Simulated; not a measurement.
Starting structure for the (221) (indexed on the two-atom tetragonal cell) surface of TiAl in its 1x1 cell (cut with top plane Ti, bottom plane Ti), outermost plane spacing 0.49 Å in the ideal cut (one of several cuts of this face), with 1 Ti a cell over the bulk's ratio.

```yaml
crystal:
  lattice:
    - [3.99585, 0.00000, 0.00000]
    - [1.99793, 8.37612, 0.00000]
    - [0.00000, 0.00000, 26.00000]
  atoms:
    - { symbol: Ti, position: [0.61789, 0.76422, 0.31344] }
    - { symbol: Al, position: [0.23578, 0.52845, 0.33209] }
    - { symbol: Ti, position: [0.85366, 0.29267, 0.35075] }
    - { symbol: Al, position: [0.47155, 0.05689, 0.36941] }
    - { symbol: Ti, position: [0.08944, 0.82112, 0.38806] }
    - { symbol: Al, position: [0.70733, 0.58534, 0.40672] }
    - { symbol: Ti, position: [0.32522, 0.34957, 0.42537] }
    - { symbol: Al, position: [0.94311, 0.11379, 0.44403] }
    - { symbol: Ti, position: [0.56099, 0.87801, 0.46269] }
    - { symbol: Al, position: [0.17888, 0.64224, 0.48134] }
    - { symbol: Ti, position: [0.79677, 0.40646, 0.50000] }
    - { symbol: Al, position: [0.41466, 0.17068, 0.51866] }
    - { symbol: Ti, position: [0.03255, 0.93491, 0.53731] }
    - { symbol: Al, position: [0.65043, 0.69913, 0.55597] }
    - { symbol: Ti, position: [0.26832, 0.46336, 0.57463] }
    - { symbol: Al, position: [0.88621, 0.22758, 0.59328] }
    - { symbol: Ti, position: [0.50410, 0.99180, 0.61194] }
    - { symbol: Al, position: [0.12199, 0.75603, 0.63059] }
    - { symbol: Ti, position: [0.73987, 0.52025, 0.64925] }
    - { symbol: Al, position: [0.35776, 0.28447, 0.66791] }
    - { symbol: Ti, position: [0.97565, 0.04870, 0.68656] }
```

The numbers are results of PBE (plane waves to 420 eV, PAW), not measurements.

Set-up: 21 atoms, Al10Ti11, 9.7 Å thick at the start (thin: gaps and levels are the slab's own); mesh 10x5x1; 0.1 eV smearing; dipole correction on; all atoms relaxed; held to the part of the start's symmetry that mesh and held atoms allow; no spin, no spin-orbit, no U.

### Question
Which atoms move most when this structure relaxes, how far, and what energy is gained?

### Answer
the energy falls by 0.18 eV. Moves over a fifth of the largest (Å, atoms counted from 1):

```
atom    Δx     Δy     Δz
----  ----  -----  -----
Ti1   0.00  -0.02   0.16
Ti21  0.00   0.02  -0.16
Al2   0.00   0.04   0.03
Al4   0.00   0.03  -0.04
Al18  0.00  -0.03   0.04
Al20  0.00  -0.04  -0.03
Ti5   0.00   0.03   0.02
Ti17  0.00  -0.03  -0.02
Ti3   0.00   0.02   0.03
Ti19  0.00  -0.02  -0.03
```

Path of the relaxation:

```
step  E − E_final (eV)  largest force component (eV/Å)
----  ----------------  ------------------------------
1                0.177                           0.859
2                0.046                           0.475
3                0.001                           0.041
4                0.000                           0.006
```
